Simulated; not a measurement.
**cubic BaHfO3 (1 1 0) on zinc-blende GaSb (1 1 0) (film strained to the substrate, started from cuts of the bulks and a machine-learned relaxation; nearly gapless at this level, with 0.01 eV by band count on the k-point mesh, less than the smearing width; slabs Ga6Sb6 and Ba4Hf4O10, which can lie off the formulas)**

A periodic stack without vacuum, cubic BaHfO3 (1 1 0) on zinc-blende GaSb (1 1 0) (film strained to the substrate, started from cuts of the bulks and a machine-learned relaxation; nearly gapless at this level, with 0.01 eV by band count on the k-point mesh; slabs Ga6Sb6 and Ba4Hf4O10, which can lie off the formulas): substrate slab Ga6Sb6, film Ba4Hf4O10, surface cells [[0, -1], [1, -1]] and [[1, 0], [1, 1]], film strained by +4.4 and +4.4 %, outermost planes GaSb/GaSb and BaHfO/BaHfO as cut, which need not be the usual terminations and can put a slab off its formula.

The start was prepared with a machine-learned potential, and the result is one local minimum, with the in-plane cell held and forces under 0.04 eV/Å; the film can end far from its bulk form.

Level of theory: PBE (plane waves to 420 eV, PAW). Scalar-relativistic, without spin–orbit coupling; the runs are not spin-polarised. Its k-point mesh 6×4×1, Fermi–Dirac width 0.05 eV.

```
Quantity                                                                                   Result
--------------------------------------------------------------------------------  ---------------
interface area                                                                            27.3 Å²
period                                                                                    24.40 Å
heights between the nearest atoms of the two slabs at the two interfaces          2.21 and 2.35 Å
Ba–Ga contacts across the interfaces within 1.22 times the sum of covalent radii   4, mean 3.58 Å
Hf–Sb contacts across the interfaces within 1.22 times the sum of covalent radii   3, mean 3.30 Å
Ba–Sb contacts across the interfaces within 1.22 times the sum of covalent radii   3, mean 3.48 Å
Ga–Hf contacts across the interfaces within 1.22 times the sum of covalent radii   2, mean 2.92 Å
```

```yaml
crystal:
  lattice:
    - [4.38854, -0.00068, -0.19744]
    - [4.38692, 6.21168, -0.25483]
    - [-3.33085, -2.30262, 24.59340]
  atoms:
    - { symbol: Ga, position: [0.97947, 0.93043, 0.14191] }
    - { symbol: Ga, position: [0.89907, 0.41875, 0.04665] }
    - { symbol: Ga, position: [0.09875, 0.00217, 0.32545] }
    - { symbol: Ga, position: [0.04765, 0.45434, 0.22867] }
    - { symbol: Ga, position: [0.53159, 0.24576, 0.49474] }
    - { symbol: Ga, position: [0.13154, 0.55523, 0.40762] }
    - { symbol: Sb, position: [0.69663, 0.12569, 0.04943] }
    - { symbol: Sb, position: [0.73208, 0.67732, 0.14062] }
    - { symbol: Sb, position: [0.79779, 0.20941, 0.23380] }
    - { symbol: Sb, position: [0.84063, 0.75147, 0.31682] }
    - { symbol: Sb, position: [0.92234, 0.27638, 0.41901] }
    - { symbol: Sb, position: [0.98057, 0.80239, 0.50020] }
    - { symbol: Ba, position: [0.28594, 0.07949, 0.59076] }
    - { symbol: Hf, position: [0.28817, 0.56817, 0.59753] }
    - { symbol: O, position: [0.85294, 0.55103, 0.60456] }
    - { symbol: Ba, position: [0.86338, 0.62420, 0.71298] }
    - { symbol: Hf, position: [0.87279, 0.11600, 0.71040] }
    - { symbol: O, position: [0.11338, 0.83298, 0.65373] }
    - { symbol: O, position: [0.62446, 0.31415, 0.64792] }
    - { symbol: O, position: [0.39269, 0.10845, 0.71099] }
    - { symbol: Ba, position: [0.44931, 0.17130, 0.82567] }
    - { symbol: Hf, position: [0.46156, 0.66203, 0.83112] }
    - { symbol: O, position: [0.65976, 0.39246, 0.76904] }
    - { symbol: O, position: [0.16212, 0.89599, 0.77465] }
    - { symbol: O, position: [0.94899, 0.65677, 0.83088] }
    - { symbol: Ba, position: [0.07435, 0.67230, 0.95018] }
    - { symbol: Hf, position: [0.05641, 0.19806, 0.94225] }
    - { symbol: O, position: [0.27710, 0.89620, 0.89987] }
    - { symbol: O, position: [0.74002, 0.42147, 0.88773] }
    - { symbol: O, position: [0.47699, 0.21916, 0.93086] }
```
